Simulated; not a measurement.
Consider this model of amorphous Hf18O36H.

```
CELL_PARAMETERS angstrom
      8.86663    -0.17676     0.12087
     -0.17676     8.81435    -0.35122
      0.12087    -0.35122     9.02802
ATOMIC_POSITIONS crystal
  Hf 0.33302 0.99150 0.51571
  Hf 0.67127 0.37996 0.14506
  Hf 0.96312 0.99281 0.48568
  Hf 0.16105 0.66907 0.62122
  Hf 0.41889 0.32012 0.75624
  Hf 0.65221 0.20366 0.45895
  Hf 0.68390 0.81968 0.64011
  Hf 0.87596 0.61006 0.37428
  Hf 0.48690 0.74269 0.90776
  Hf 0.73772 0.14863 0.84850
  Hf 0.15659 0.98975 0.85167
  Hf 0.28280 0.47375 0.08488
  Hf 0.19185 0.31713 0.44851
  Hf 0.88656 0.64353 0.96161
  Hf 0.49977 0.73681 0.29487
  Hf 0.03759 0.34831 0.79181
  Hf 0.16089 0.82963 0.15511
  Hf 0.49988 0.05165 0.10551
  O  0.78272 0.59655 0.16126
  O  0.49097 0.50906 0.20838
  O  0.27924 0.00368 0.03720
  O  0.45571 0.51655 0.89258
  O  0.80875 0.01793 0.66278
  O  0.75138 0.13637 0.08321
  O  0.06851 0.52377 0.44934
  O  0.65658 0.68352 0.44339
  O  0.01180 0.85184 0.98761
  O  0.28144 0.77482 0.80894
  O  0.81222 0.07560 0.36085
  O  0.58257 0.96686 0.85676
  O  0.64189 0.27617 0.68683
  O  0.32425 0.10218 0.73926
  O  0.34558 0.70514 0.10822
  O  0.33083 0.74064 0.46984
  O  0.40468 0.23959 0.51556
  O  0.37796 0.94031 0.28275
  O  0.71648 0.70324 0.83341
  O  0.83511 0.39129 0.93181
  O  0.08632 0.59687 0.09571
  O  0.59521 0.84325 0.11241
  O  0.00110 0.81609 0.31594
  O  0.97988 0.13485 0.86285
  O  0.25275 0.44822 0.65096
  O  0.53458 0.24925 0.97240
  O  0.90059 0.75074 0.56880
  O  0.54331 0.21455 0.26583
  O  0.76774 0.39016 0.35809
  O  0.56063 0.97138 0.51468
  O  0.00972 0.24622 0.58694
  O  0.16022 0.08308 0.40018
  O  0.13187 0.90961 0.62781
  O  0.21965 0.33969 0.23640
  O  0.01296 0.57724 0.77998
  O  0.22186 0.32856 0.91038
  H  0.80914 0.09493 0.16230
```

Methods: PBE, scalar-relativistic without spin-orbit coupling; r2SCAN, scalar-relativistic without spin-orbit coupling; HSE06, scalar-relativistic without spin-orbit coupling. Neutral PBE cell, which sets geometry, pressure and energy: sampling: a 2×2×2 Γ-centred mesh; Fermi-Dirac width 0.02 eV; collinear spin, started from a total moment of 1 μB. The usual formal charges leave 1 electrons over, so the level spacing at the Fermi energy parts defect or band states and needn't be the band gap. In the spin-polarised cell the level spacing at the Fermi energy can part levels of unlike spin. Exact exchange is cut at the faces of this 9 Å cell, which leaves hybrid gaps a finite-size error.

Preparation: random packing, a CHGNet melt and quench, and a DFT relaxation. O atoms were pushed apart under 1.9 Å during the dynamics, to hinder bonds among them. The hot cell started wider than the set density and was brought back towards it in steps. It is the lowest in DFT energy of 2 quenches. It is a model cell: composition and starting density were chosen by hand, and all elements were melted together. No dispersion term was used. Its density started from a set value of 8.94 and ended at 8.94 g/cm³. The quench (nominally 630 K/ps over its main leg) was far faster than any real one, so the model tends to hold more defects than a real film. A cell of this size samples the disorder only roughly. The volume was held where the preparation left it and the shape relaxed.

Problem. Give the pressure, the energy against reference phases and the spacing of the highest filled and lowest empty levels.

Solution. 
```json
{
 "Pressure on a 2×2×2 Γ-centred mesh": "12.5 kbar",
 "Largest force and stress component on that mesh (the relaxation ran on the zone centre alone)": "0.25 eV/Å and 1.4 GPa",
 "Energy relative to HfO2 (P2_1/c) + H2 gas (lowest mix at this level among the phases computed, not always the ambient ones)": "0.201 eV/atom",
 "Level spacing at the Fermi energy on a 2×2×2 Γ-centred mesh (PBE)": "0.70 eV",
 "Level spacing at the Fermi energy at the zone centre (PBE)": "0.90 eV",
 "Level spacing at the Fermi energy at the zone centre (r2SCAN)": "1.29 eV",
 "Level spacing at the Fermi energy at the zone centre (HSE06)": "1.84 eV",
 "Distance between the nearest levels spread over more than a fifth of the atoms or a third of the atoms of their main element (six at least) (PBE, zone centre)": "0.90 eV",
 "net_moment": "1.00 μB"
}
```

Problem. At PBE and the zone centre, how localised are the states just below and above the Fermi level (participation number: the atoms over which a state spreads)?

Solution. The highest filled state is spread over 7.1 atoms' worth, largest on Hf7, with weights by element (charge in smoothed Voronoi cells) Hf 0.60, O 0.40, H 0.00. The lowest empty state is spread over 15.7 atoms' worth, largest on Hf7, with weights by element (charge in smoothed Voronoi cells) Hf 0.56, O 0.43, H 0.00.

Bonds are counted up to Hf-Hf 3.34 Å, Hf-O 2.62 Å, Hf-H 2.27 Å, O-O 1.58 Å, O-H 1.16 Å, H-H 0.90 Å. Two cations that share two anions don't count as bonded, nor two that share one unless they lie closer than Hf-Hf 3.25 Å.

Added carriers, by PBE, scalar-relativistic without spin-orbit coupling on the zone centre alone. Charged cells keep the cell fixed and stand in a uniform background, with no image correction, at a width of 0.01 eV; where the count is odd the moment is locked at 1 μB, unless the neutral cell bore moments. Each starts from the undistorted neutral geometry alone. PBE's self-interaction favours spread-out carriers, so it can miss traps that a hybrid finds.

Problem. What happens at PBE when the cell takes an extra electron and the atoms relax?

Solution. Relaxation lowers the charged cell by 0.24 eV. The largest moves are O28 0.11 Å, Hf9 0.11 Å, O30 0.10 Å, Hf7 0.10 Å. No bond crosses its cut-off with a change of over 0.15 Å (metal-metal contacts aside). Made neutral again at that geometry, the cell lies +0.32 eV from the neutral start.

Problem. What happens at PBE when the cell takes a hole and the atoms relax?

Solution. Relaxation lowers the charged cell by 0.62 eV. The largest moves are O28 0.22 Å, O37 0.19 Å, Hf9 0.13 Å, O30 0.13 Å. No bond crosses its cut-off with a change of over 0.15 Å (metal-metal contacts aside). Made neutral again at that geometry, the cell lies +0.50 eV from the neutral start.

A PBE run started with 1 μB on atoms that lack a bond or may hold spare charge kept moments, at no lower energy.
